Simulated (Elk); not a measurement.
Band structure of Sr₂Sb (I4/mmm, 6 atoms in the cell).

```yaml
crystal:
  lattice:
    - [-2.52963, 2.52963, 8.92548]
    - [2.52963, -2.52963, 8.92548]
    - [2.52963, 2.52963, -8.92548]
  atoms:
    - { symbol: Sr, position: [0.00000, 0.50000, 0.50000] }
    - { symbol: Sr, position: [0.50000, 0.00000, 0.50000] }
    - { symbol: Sr, position: [0.32191, 0.32191, 0.00000] }
    - { symbol: Sr, position: [0.67809, 0.67809, 0.00000] }
    - { symbol: Sb, position: [0.13467, 0.13467, 0.00000] }
    - { symbol: Sb, position: [0.86533, 0.86533, 0.00000] }
```

Computed with Elk 10.2.4 with PBEsol, all-electron FP-LAPW, Elk's shipped species files, LAPW+lo basis.

Settings: xctype = 22; rgkmax = 8; stype = 3; swidth = 0.00367493 Ha; ngridk = 4 4 4; gmaxvr = 14 1/bohr; nxoapwlo = 1.

The starting cell comes from a database of computed structures (which also holds hypothetical and non-ambient phases and stackings), without a prior relaxation at this level. Its lattice was rescaled by a random factor within 2.5 % of one. Spin-orbit coupling is off. Values depend on the basis (sphere radii, cutoffs, local orbitals), which need not be converged. The run gives no clean gap (levels at the Fermi energy touch, overlap or are partly filled at this smearing), which alone does not show that the compound is a metal.

Levels in eV from the Fermi level, bands 32 to 39:
```csv
point,32,33,34,35,36,37,38,39
Γ,-1.63,-1.48,-1.15,-1.15,0.41,0.75,0.82,0.87
X,-2.07,-2.04,-2.03,-0.33,0.02,0.14,0.85,0.97
Y,-2.04,-2.02,-1.98,-0.29,0.04,0.15,0.87,0.92
S,-1.72,-1.66,-1.50,-0.44,0.83,0.89,1.61,1.62
Z,-1.66,-1.37,-1.15,-1.15,0.07,0.85,0.90,1.10
S1,-1.72,-1.66,-1.50,-0.44,0.83,0.89,1.61,1.62
N,-1.76,-1.72,-1.51,-0.42,0.81,0.96,1.54,1.62
P,-2.13,-2.08,-2.03,-0.34,0.16,0.30,0.30,1.43
Y1,-2.04,-2.02,-1.98,-0.29,0.04,0.15,0.87,0.92
```

Bands cross the Fermi level along this path, so the cell is metallic at this level.
